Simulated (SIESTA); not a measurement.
# SIESTA run on Ca₃BiN (Pm-3m, 5 atoms in the cell): self-consistent single point

Computed with SIESTA 5.4.2 with LDA PW92, numerical atomic orbitals DZP, PseudoDojo LDA standard norm-conserving potentials (rewritten from UPF to PSML).

Input as run:

```
# files in the folder: Ca.psml Bi.psml N.psml (PseudoDojo LDA standard)
SystemName  Ca3BiN
SystemLabel siesta

NumberOfAtoms                5
NumberOfSpecies              3
%block ChemicalSpeciesLabel
  1 20 Ca
  2 83 Bi
  3 7 N
%endblock ChemicalSpeciesLabel
LatticeConstant              1.0 Ang
%block LatticeVectors
     4.915051000    0.000000000    0.000000000
     0.000000000    4.915051000    0.000000000
     0.000000000    0.000000000    4.915051000
%endblock LatticeVectors
AtomicCoordinatesFormat      Ang
%block AtomicCoordinatesAndAtomicSpecies
     2.457525500    0.000000000    2.457525500  1
     0.000000000    2.457525500    2.457525500  1
     2.457525500    2.457525500    0.000000000  1
     0.000000000    0.000000000    0.000000000  2
     2.457525500    2.457525500    2.457525500  3
%endblock AtomicCoordinatesAndAtomicSpecies

XC.functional                LDA
XC.authors                   PW92
PAO.BasisSize                DZP
PAO.EnergyShift              0.01 Ry
MeshCutoff                   350 Ry
%block kgrid.MonkhorstPack
    5   0   0  0.0
    0   5   0  0.0
    0   0   5  0.0
%endblock kgrid.MonkhorstPack
OccupationFunction           FD
ElectronicTemperature        20.0 meV

MaxSCFIterations             150
SCF.Mixer.Method             Pulay
SCF.Mixer.Weight             0.2
SCF.Mixer.History            6
SCF.DM.Tolerance             1.0E-04
Diag.ParallelOverK           true
WriteForces                  true
Charge.Mulliken              end
```

Output, abridged:

```
reinit: Reading from file input.fdf

reinit: System Name: Ca3BiN
reinit: System Label: siesta

coor:   Atomic-coordinates input format  =     Cartesian coordinates
coor:                                          (in Angstroms)

siesta: Atomic coordinates (Bohr) and species
siesta:      4.64405   0.00000   4.64405  1        1
siesta:      0.00000   4.64405   4.64405  1        2
siesta:      4.64405   4.64405   0.00000  1        3
siesta:      0.00000   0.00000   0.00000  2        4
siesta:      4.64405   4.64405   4.64405  3        5

siesta: System type = bulk

initatomlists: Number of atoms, orbitals, and projectors:      5    58    94

siesta: ******************** Simulation parameters ****************************
redata: Spin configuration                          = none
redata: Time-Reversal Symmetry                      = T
redata: Number of Atomic Species                    =        3
redata: Mesh Cutoff                                 =   350.0000 Ry
redata: Net charge of the system                    =     0.0000 |e|
redata: Min. number of SCF Iter                     =        0
redata: Max. number of SCF Iter                     =      150
redata: SCF convergence failure will abort job
redata: SCF mix quantity                            = Hamiltonian
redata: Mix DM or H after convergence               =   F
redata: Recompute H after scf cycle                 =   F
redata: Mix DM in first SCF step                    =   T
redata: No kicks to SCF
redata: DM Mixing Weight for Kicks                  =     0.5000
redata: Require Harris convergence for SCF          =   F
redata: Harris energy tolerance for SCF             =     0.000100 eV
redata: Require DM convergence for SCF              =   T
redata: DM tolerance for SCF                        =     0.000100
redata: Require EDM convergence for SCF             =   F
redata: EDM tolerance for SCF                       =     0.001000 eV
   [... lines left out ...]
diag: Parallel distribution                         =     1 x     1
diag: Used triangular part                          = Lower
diag: Absolute tolerance                            =  0.100E-15
diag: Orthogonalization factor                      =  0.100E-05
diag: Memory factor                                 =  1.0000

superc: Internal auxiliary supercell:     5 x     5 x     5  =     125
superc: Number of atoms, orbitals, and projectors:    625   7250  11750

                        Single-point calculation

superc: Internal auxiliary supercell:     5 x     5 x     5  =     125
superc: Number of atoms, orbitals, and projectors:    625   7250  11750

outcell: Unit cell vectors (Ang):
        4.915051    0.000000    0.000000
        0.000000    4.915051    0.000000
        0.000000    0.000000    4.915051

outcell: Cell vector modules (Ang)   :    4.915051    4.915051    4.915051
outcell: Cell angles (23,13,12) (deg):     90.0000     90.0000     90.0000
outcell: Cell volume (Ang**3)        :    118.7365
new_DM -- step:     1
Initializing Density Matrix...

Attempting to read DM from file... Failed...
DM filled with atomic data:

InitMesh: MESH = 60 x 60 x 60 = 216000
InitMesh: Mesh cutoff (required, used) =   350.000   411.859 Ry

stepf: Fermi-Dirac step function
        iscf     Eharris(eV)        E_KS(eV)     FreeEng(eV)     dDmax    Ef(eV) dHmax(eV)
   scf:    1    -5614.664537    -5650.329919    -5650.329919  1.655029 -4.510519 19.089616
   scf:    2    -5663.739646    -5658.676520    -5658.676520  0.307559 -4.406320  5.723489
   scf:    3    -5659.527860    -5659.614748    -5659.614748  0.154854 -4.232710  1.300633
   scf:    4    -5657.667576    -5659.070545    -5659.070545  0.149405 -4.488198  4.989442
   scf:    5    -5660.030235    -5659.718653    -5659.718653  0.061330 -4.298052  0.993109
   scf:    6    -5659.757464    -5659.744377    -5659.744377  0.027510 -4.268823  0.226387
   scf:    7    -5659.746128    -5659.745370    -5659.745370  0.002067 -4.264845  0.122144
   scf:    8    -5659.745302    -5659.745685    -5659.745685  0.006074 -4.254759  0.060059
   scf:    9    -5659.745825    -5659.745782    -5659.745782  0.001020 -4.256932  0.009875
   scf:   10    -5659.745786    -5659.745785    -5659.745785  0.000391 -4.258188  0.000483
   scf:   11    -5659.745785    -5659.745785    -5659.745785  0.000019 -4.258200  0.000051
SCF Convergence by DM+H criterion
max |DM_out - DM_in|         :     0.0000186406
max |H_out - H_in|      (eV) :     0.0000505784
SCF cycle converged after 11 iterations

Using DM_out to compute the final energy and forces

siesta: E_KS(eV) =            -5659.7458

siesta: E_KS - E_eggbox =     -5659.7458

siesta: Atomic forces (eV/Ang):
     1    0.000000    0.000000   -0.000000
     2    0.000000    0.000000   -0.000000
     3    0.000000    0.000000   -0.000000
     4    0.000000   -0.000000    0.000000
     5   -0.000000    0.000000    0.000000
   Tot    0.000000    0.000000   -0.000000
   Max    0.000000
   Res    0.000000    sqrt( Sum f_i^2 / 3N )
   Max    0.000000    constrained

Stress tensor Voigt[x,y,z,yz,xz,xy] (kbar):      -32.74      -32.74      -32.74       -0.00       -0.00       -0.00
(Free)E + p*V (eV/cell)    -5657.3196
Target enthalpy (eV/cell)    -5659.7458

siesta: Program's energy decomposition (eV):
siesta: Ebs     =     -1185.141918
siesta: Eions   =      7836.646049
siesta: Ena     =      1235.654735
siesta: Ekin    =      2308.345978
siesta: Enl     =      -170.659958
siesta: Eso     =         0.000000
siesta: Edftu   =         0.000000
siesta: DEna    =        50.696278
siesta: DUscf   =         2.736652
siesta: DUext   =         0.000000
siesta: Ex      =     -1132.326656
siesta: Ec      =      -117.546765
siesta: Exc     =     -1249.873421
siesta: Eharris =     -5659.745785
siesta: Etot    =     -5659.745785
siesta: FreeEng =     -5659.745785

siesta: Stress tensor (static) (eV/Ang**3):
siesta:    -0.020434   -0.000000   -0.000000
siesta:    -0.000000   -0.020434   -0.000000
siesta:    -0.000000   -0.000000   -0.020434

siesta: Cell volume =        118.736457 Ang**3

siesta: Pressure (static):
siesta:                Solid            Molecule  Units
siesta:           0.00022255          0.00022255  Ry/Bohr**3
siesta:           0.02043352          0.02043352  eV/Ang**3
siesta:          32.73811526         32.73811526  kBar

mulliken: Atomic and Orbital Populations:

Species: Ca
Atom  Qatom  Qorb
               3s      4s      4s      3py     3pz     3px     4py     4pz
               4px
   1  9.232   1.939   0.566  -0.030   2.000   2.011   2.011   0.295   0.219
              0.219
   2  9.232   1.939   0.566  -0.030   2.011   2.011   2.000   0.219   0.219
              0.295
   3  9.232   1.939   0.566  -0.030   2.011   2.000   2.011   0.219   0.295
              0.219

Species: Bi
Atom  Qatom  Qorb
               6s      6s      6py     6pz     6px     6py     6pz     6px
               5dxy    5dyz    5dz2    5dxz    5dx2-y2 6dxy    6dyz    6dz2
               6dxz    6dx2-y2
   4 16.136   1.582   0.088   1.811   1.811   1.811  -0.371  -0.371  -0.371
              2.006   2.006   2.003   2.006   2.003   0.025   0.025   0.022

              0.025   0.022

Species: N
Atom  Qatom  Qorb
               2s      2s      2py     2pz     2px     2py     2pz     2px
               3Pdxy   3Pdyz   3Pdz2   3Pdxz   3Pdx2-y2
   5  6.169   1.631  -0.002   1.940   1.940   1.940  -0.435  -0.435  -0.435
              0.002   0.002   0.010   0.002   0.010

mulliken: Qtot =       50.000

Mulliken Atomic Populations:
Atom #   charge [q] valence [e]  Species
     1     0.768337    9.231663  Ca
     2     0.768337    9.231663  Ca
     3     0.768337    9.231663  Ca
     4    -1.136432   16.136432  Bi
     5    -1.168579    6.168579  N
 Total    -0.000000
```

The run converged in 11 iterations.

The starting cell comes from a database of computed structures (which also holds hypothetical and non-ambient phases and stackings), without a prior relaxation at this level. Its lattice was rescaled by up to half a per cent. Values carry the incompleteness of an atom-centred basis. With a pressure of about 3 GPa the cell is away from its equilibrium volume at this level.
